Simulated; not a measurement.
Take Pd in the fcc (Cu type) structure (space group Fm-3m, No. 225; a = 3.9455 Å; relaxed with 0.1 eV smearing) as the base. Axes: x, y, z lie along the cube axes.

The values are results of Kohn–Sham DFT with the PBE functional, run with PAW and 420 eV plane waves, no spin-orbit coupling, not measurements.

Strains are applied to the cell and any free atomic positions relax.

One change was made to it. Results:

```json
[
 {"quantity": "pressure (mean of the normal stresses, compression positive)", "base": "0.0 GPa", "after": "0.2 GPa"},
 {"quantity": "energy relative to the base (free energy F)", "base": "0 meV/atom", "after": "+4.6 meV/atom"}
]
```

Task: Which change produced these results?
A) tensor shear ε_yz = +1.82 %
B) uniaxial strain ε_zz = −0.83 %
C) isotropic strain +4.35 %

Result: A, tensor shear ε_yz = +1.82 %. For comparison, the energy relative to the base in the other runs: uniaxial strain ε_zz = −0.83 % gives +0.7 meV/atom; isotropic strain +4.35 % gives +112 meV/atom.

Stability against distortions was not tested. All final runs are without spin polarisation. Pd lies near a magnetic instability that expansion can trigger; it was not tested.
